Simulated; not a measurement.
**What two layers a cell, second turned by 180° and shifted by a/√3 one way, start P6_3mc does to GeSb2Te4**

Consider GeSb₂Te₄ (space group R-3m, No. 166; a = 4.248 Å, c = 40.192 Å (hexagonal axes)).

Perturbation: the layers are restacked (two layers a cell, second turned by 180° and shifted by a/√3 one way, start P6_3mc; a/√3 is a third of the long diagonal of a hexagonal layer's cell, and shifts in brackets are in units of the in-plane vectors) and relaxed.

Computed with PBE-D3(BJ), scalar-relativistic without spin-orbit coupling. k-mesh 9×9×2 (Γ-centred); smearing 0.05 eV (Fermi–Dirac), for the changed cell.

| quantity | base | changed | shift |
|---|---|---|---|
| density | 6.56 g/cm³ | 6.51 g/cm³ | -0.05 g/cm³ |
| shortest interatomic distance | 2.965 Å | 2.957 Å | -0.0089 Å |
| energy relative to the base (σ→0) (to 0.01 eV only: unlike meshes or grids) | 0.00 eV/atom | 0.00 eV/atom | 0.00 eV/atom |
| band gap | 0.10 eV | 0.16 eV | +0.053 eV |
| gap character (in this cell's own zone, which can be folded) | – | indirect, Γ → Γ–M (14 % along) | – |

Spin-orbit coupling, missing from the scalar runs, can matter with Sb and Te. Stability against distortions was not tested. The D3 term's C6 switches between coordination references near this geometry, which can add small steps to energies. A zero or small gap of GeSb2Te4 can be the functional's error rather than a property of the material. Labels are those of the standard path for the cell's own space group.
